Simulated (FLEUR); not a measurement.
A self-consistent single point of SrMg₂ (Fd-3m, 6 atoms in the cell) with FLEUR.

Level of theory: PBEsol, all-electron FLAPW (FLEUR), scalar-relativistic valence with spin-orbit coupling in second variation run with FLEUR.

```yaml
crystal:
  lattice:
    - [0.00000, 4.54476, 4.54476]
    - [4.54476, 0.00000, 4.54476]
    - [4.54476, 4.54476, 0.00000]
  atoms:
    - { symbol: Sr, position: [0.50000, 0.50000, 0.50000] }
    - { symbol: Sr, position: [0.75000, 0.75000, 0.75000] }
    - { symbol: Mg, position: [0.12500, 0.12500, 0.62500] }
    - { symbol: Mg, position: [0.12500, 0.62500, 0.12500] }
    - { symbol: Mg, position: [0.12500, 0.12500, 0.12500] }
    - { symbol: Mg, position: [0.62500, 0.12500, 0.12500] }
```

Reference input (self-consistent single point, DFT, PBEsol, all-electron FLAPW (FLEUR), scalar-relativistic valence): Kmax = 3.8 1/bohr; GmaxXC = 11.4 1/bohr; xcFunctional = PBEs; jspins = 1; l_soc = F; mode = gauss; fermiSmearingEnergy = 0.00183747 Htr; mesh (inpgen div1-3) = 4 4 4; inpgen gamma flag = true; Gmax = 11.4 1/bohr; numbands = 0; maxIterBroyd = 99. This run's input differs from it in these lines:

```diff
@@ -20,2 +20,3 @@
 &kpt div1=4 div2=4 div3=4 gamma=t /
+&soc 0.0 0.0 /
 &end /
@@ -33,5 +34,5 @@
       <magnetism jspins="1"/>
-      <soc l_soc="F" theta="0.0" phi="0.0" spav="F"/>
+      <soc l_soc="T" theta="0.0" phi="0.0" spav="F"/>
       <expertModes spex="0" secvar="F"/>
-      <geometryOptimization l_f="T" forcealpha="1.0" forcemix="BFGS" epsdisp="0.00001" epsforce="0.00001"/>
+      <geometryOptimization l_f="F" forcealpha="1.0" forcemix="BFGS" epsdisp="0.00001" epsforce="0.00001"/>
       <ldaU l_linMix="F" mixParam="0.05" spinf="1.0"/>
```

Output, abridged:

```
 Iteration:     1   Distance:       2.13222224 me/bohr^3
 Iteration:     2   Distance:       2.02309311 me/bohr^3
 Iteration:     3   Distance:       0.36898503 me/bohr^3
 Iteration:     4   Distance:       0.09655353 me/bohr^3
 Iteration:     5   Distance:       0.06817619 me/bohr^3
   [... 4 lines left out ...]
 Iteration:    10   Distance:       0.00010664 me/bohr^3
 Iteration:    11   Distance:       0.00005500 me/bohr^3
 Iteration:    12   Distance:       0.00001219 me/bohr^3
 Iteration:    13   Distance:       0.00000454 me/bohr^3
 Run finished successfully
 Stop message:
   all done

[file out, last iteration]
             iter=     13
[...]
          total density-effective poten   -1.1518094434E+04
          total charge density-energy d   -2.7050459034E+02
 Updated energy parameters for spin:           1
[...]
 fermi energy and band-weighting factors:
   [... 20 lines left out ...]

[...]
FERMIE:
          first approx. to ef    (T=0)  :   0.147831 htr   (energy of the highest occ. eigenvalue)
          number of occ. states  (T=0)  :        848
          first approx. to seigv (T=0)  :-130.103483 htr
          sum of weights of occ. states :  60.000000
          sum of semicore charge        :   0.000000 e
          fermi energy=   0.14790 har   work function=  -4.02453 ev
          number of valence electrons= 120.00000
   [... lines left out ...]
          total moment                 =     0.00000
 Direct bandgap for spin            1 :    2.9354446912920329E-003  Htr
   [... lines left out ...]
          charge density-ex.-corr.energ     -270.5045903410
 ---->    total energy=                    -7155.5174752452 htr
 ---->    (input%tkb*entropy) TS=              0.0000000000 htr
 ---->    free energy=                     -7155.5174752452 htr
      extrapolation for T->0
 ---->    total electron energy=           -7155.5174752452 htr
   [... lines left out ...]
```

The run converged in 13 iterations. With `mode = gauss` the program prints TS = 0, so the lines called free energy and extrapolation for T->0 only repeat the internal energy.

The starting cell comes from a database of computed structures (which also holds hypothetical and non-ambient phases and stackings), without a prior relaxation at this level. It is the cubic Laves structure (C15), whereas the known phase of SrMg₂ is the hexagonal one (C14). Values depend on the basis (sphere radii, cutoffs, local orbitals), which need not be converged. The log's line on a gap gives a spacing of levels on this mesh, which the program prints for metals too.

Cost on one core of a shared machine: roughly 4 min.
